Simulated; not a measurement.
A 95-atom cell of W vacancy in WP2 (Cmc2_1), charge 0, off equilibrium (a step of a relaxation). The numbers are results of PBE, PAW (plane waves to 420 eV), not measurements. 3×3×4 shifted k-points, no spin polarisation. The relaxation began from host sites. No random moves were made, so the site's symmetry is held.

```
95
Lattice="12.748 0.000 0.000 0.000 11.216 0.000 0.000 0.000 10.007" Properties=species:S:1:pos:R:3 pbc="T T T"
P      0.000     0.819     4.431
P      0.000     2.358     1.092
P      0.000     8.970     3.502
P      0.000    10.445     1.921
P      1.561     3.413     3.400
P      1.525     4.897     1.789
P      1.600     6.393     4.425
P      1.557     7.805     0.957
W      0.000     6.668     2.565
W      1.593     1.039     2.521
W      1.577    10.162     0.007
P      0.000     0.843     9.526
P      0.000     2.290     6.029
P      0.000     8.961     8.504
P      0.000    10.427     6.910
P      1.446     3.321     8.561
P      1.507     4.801     6.966
P      1.586     6.354     9.343
P      1.615     7.900     5.985
W      0.000     4.575     4.990
W      0.000     6.710     7.474
W      1.580     1.054     7.545
W      1.594    10.196     5.004
P      3.193     0.798     4.425
P      3.165     2.268     1.010
P      3.179     8.949     3.510
P      3.177    10.431     1.921
P      4.765     3.347     3.500
P      4.770     4.819     1.900
P      4.759     6.371     4.426
P      4.781     7.866     1.002
W      3.161     4.569    -0.018
W      3.186     6.641     2.501
W      4.785     1.042     2.502
W      4.776    10.163     0.002
P      3.180     0.784     9.432
P      3.169     2.255     6.036
P      3.171     8.942     8.507
P      3.170    10.438     6.932
P      4.761     3.313     8.501
P      4.772     4.797     6.917
P      4.763     6.393     9.413
P      4.780     7.871     6.005
W      3.152     4.538     5.027
W      3.180     6.641     7.489
W      4.785     1.024     7.510
W      4.777    10.171     5.014
P      6.374     0.781     4.417
P      6.374     2.265     0.999
P      6.374     8.953     3.508
P      6.374    10.427     1.912
P      7.983     3.347     3.500
P      7.978     4.819     1.900
P      7.989     6.371     4.426
P      7.967     7.866     1.002
W      6.374     4.563    -0.019
W      6.374     6.644     2.518
W      7.963     1.042     2.502
W      7.972    10.163     0.002
P      6.374     0.776     9.424
P      6.374     2.254     6.010
P      6.374     8.935     8.515
P      6.374    10.415     6.925
P      7.987     3.313     8.501
P      7.975     4.797     6.917
P      7.986     6.393     9.413
P      7.968     7.871     6.005
W      6.374     4.552     5.005
W      6.374     6.633     7.505
W      7.963     1.024     7.510
W      7.971    10.171     5.014
P      9.555     0.798     4.425
P      9.583     2.268     1.010
P      9.569     8.949     3.510
P      9.571    10.431     1.921
P     11.187     3.413     3.400
P     11.223     4.897     1.789
P     11.148     6.393     4.425
P     11.191     7.805     0.957
W      9.587     4.569    -0.018
W      9.562     6.641     2.501
W     11.154     1.039     2.521
W     11.171    10.162     0.007
P      9.568     0.784     9.432
P      9.579     2.255     6.036
P      9.577     8.942     8.507
P      9.579    10.438     6.932
P     11.302     3.321     8.561
P     11.241     4.801     6.966
P     11.162     6.354     9.343
P     11.133     7.900     5.985
W      9.596     4.538     5.027
W      9.567     6.641     7.489
W     11.168     1.054     7.545
W     11.154    10.196     5.004
```

### Question
Which atoms (counted from 1) feel the largest forces, and how much energy is released by the end of this relaxation?

### Answer

```
atom     Fx     Fy     Fz  size (eV/Å)
----  -----  -----  -----  -----------
W21    0.00  -0.65   0.12         0.66
W9     0.00   0.00  -0.66         0.66
P5     0.17  -0.21   0.50         0.57
P76   -0.17  -0.21   0.50         0.57
P12    0.00  -0.43  -0.24         0.50
```
Relaxation lowers the energy by 0.19 eV.
